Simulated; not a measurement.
```xyz
16
Lattice="-3.9445 -0.0013 -6.5190 3.9440 0.0019 -6.5187 3.9414 -6.8276 0.0004" Properties=species:S:1:pos:R:3 pbc="T T T"
Ge     1.9570    -1.1532    -6.1295
Si    -1.9560    -1.1662    -6.0750
Ge     3.9491    -4.5388    -6.1010
Si    -0.0074    -4.5184    -6.0940
Si    -0.0271    -2.2848    -6.9213
Ge     3.9739    -2.2604    -6.9794
Ge     1.9479    -5.7090    -6.8827
Ge     5.9385    -5.6703    -6.9684
Si     0.0197    -2.2597    -9.3176
Si    -0.0221    -2.2922    -2.8896
Ge     1.9950    -5.6796    -9.3623
Si     1.9399    -5.7028    -2.8928
Ge     1.9797    -1.1726    -3.6551
Si     1.9623    -1.1498   -10.1837
Ge     3.9197    -4.5243    -3.6336
Si     3.9574    -4.5345   -10.2121
```

The mixing enthalpy is taken against the end members in the hexagonal diamond (lonsdaleite) type (which need not be the stable form of every end member), relaxed in the same cell and mesh.

Methods: PBE (plane waves to 420 eV, PAW); PBE with spin-orbit coupling (plane waves to 420 eV, PAW); HSE06 (plane waves to 420 eV, PAW). Geometries and values that name no level are of the first. Values not marked SOC have no spin–orbit coupling; PBE gaps are too small against experiment. Its k-point mesh 4×4×4, Fermi–Dirac width 0.01 eV. HSE06 ran on meshes of its own (3×3×3); its edges and gaps are taken over the mesh and over extra points off it, mostly where PBE has its edges.

Q: Give the composition and order of this alloy cell, and its volume, bond lengths, mixing enthalpy and gap.

A: A 16-atom cell of (Si,Ge) started in the hexagonal diamond (lonsdaleite) structure, site fractions Si 0.500, Ge 0.500, short-range order +0.25 among the nearest mixed sites of the first mixed sublattice (0 is random, a negative value favours unlike neighbours), space group P1 at the end.
- volume per atom = 21.95 Å³
- Ge–Si bonds (within 1.22 times the sum of covalent radii) = 2.423 Å on average, from 2.415 to 2.444 (12)
- Ge–Ge bonds (within 1.22 times the sum of covalent radii) = 2.459 Å on average, from 2.442 to 2.480 (10)
- Si–Si bonds (within 1.22 times the sum of covalent radii) = 2.395 Å on average, from 2.382 to 2.410 (10)
- mixing enthalpy per site of the mixed sublattice = 18 meV
- departure of the mean lattice parameter from Vegard's line = -0.2 %
- PBE gap over the mesh and listed points off it = 0.20 eV
- HSE06 gap (3×3×3 mesh) = 0.77 eV
- PBE+SOC gap over the mesh and listed points off it = 0.18 eV
